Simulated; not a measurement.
## Response to strain in SnTe

Start from SnTe in the rock salt structure (space group Fm-3m, No. 225; a = 6.370 Å). Axes: x, y, z lie along the cube axes.

Strains are applied to the cell and any free atomic positions relax; under biaxial strain the out-of-plane vector relaxes too.

The values are results of Kohn–Sham DFT with the r2SCAN functional, run with PAW and 500 eV plane waves, no spin-orbit coupling, not measurements.

Candidates:
(a) biaxial strain −2.08 %, plane normal [111], relaxed out of plane
(b) biaxial strain −0.83 %, plane normal [111], relaxed out of plane
(c) biaxial strain −2.50 %, plane normal [111], relaxed out of plane
(d) biaxial strain −0.42 %, plane normal [111], relaxed out of plane
(e) biaxial strain −1.67 %, plane normal [111], relaxed out of plane

Notes on the quantities. energy relative to the base: free energy F.

**Question.** Order them by energy relative to the base, highest first.

**Answer.** (c) biaxial strain −2.50 %, plane normal [111], relaxed out of plane (+9.1 meV/atom), (a) biaxial strain −2.08 %, plane normal [111], relaxed out of plane (+6.2 meV/atom), (e) biaxial strain −1.67 %, plane normal [111], relaxed out of plane (+4.0 meV/atom), (b) biaxial strain −0.83 %, plane normal [111], relaxed out of plane (+1.0 meV/atom), (d) biaxial strain −0.42 %, plane normal [111], relaxed out of plane (+0.3 meV/atom)

The strained cells keep inversion symmetry (R-3m), which holds Sn and Te at their centred sites, so a polar shift along [111], to which SnTe is prone, was not allowed. No phonon test of stability was made. The final runs are not spin-polarised.
